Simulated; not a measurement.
Start of a relaxation of (AlN)3/(GaN)3 zinc blende (110) superlattice on GaN (AlN and GaN held in this type, which need not be the stable form):

```xyz
12
Lattice="3.2163 0.0000 0.0000 0.0000 4.5485 0.0000 0.0000 0.0000 9.3786" Properties=species:S:1:pos:R:3 pbc="T T T"
Al     0.0000     0.0000     0.0000
N      1.6082     1.1371     0.0000
Al     1.6082     2.2743     1.5180
N      0.0000     3.4114     1.5180
Al     0.0000     0.0000     3.0361
N      1.6082     1.1371     3.0361
Ga     1.6082     2.2743     4.5992
N      0.0000     3.4114     4.5992
Ga     0.0000     0.0000     6.2074
N      1.6082     1.1371     6.2074
Ga     1.6082     2.2743     7.8155
N      0.0000     3.4114     7.8155
```

Method: PBE (plane waves to 420 eV, PAW). Spin–orbit coupling is left out. Its k-point mesh 7×5×3, Fermi–Dirac width 0.01 eV.

Held fixed: cell quantities a, b, angles; free forces relaxed under 0.02 eV/Å.

What does it relax into, and how much energy is released?

The energy falls by 0.085 eV, and the end has space group Pmm2, which the start had and the run cannot lower.

```xyz
12
Lattice="3.2163 0.0000 0.0000 0.0000 4.5485 0.0000 0.0000 0.0000 9.4238" Properties=species:S:1:pos:R:3 pbc="T T T"
Al     0.0000     0.0034    -0.0060
N      1.6082     1.0915     0.0135
Al     1.6082     2.2738     1.5254
N      0.0000     3.3810     1.5254
Al     0.0000     0.0034     3.0567
N      1.6082     1.0915     3.0372
Ga     1.6082     2.2841     4.6269
N      0.0000     3.4438     4.6097
Ga     0.0000     0.0107     6.2373
N      1.6082     1.1572     6.2373
Ga     1.6082     2.2841     7.8476
N      0.0000     3.4438     7.8648
```
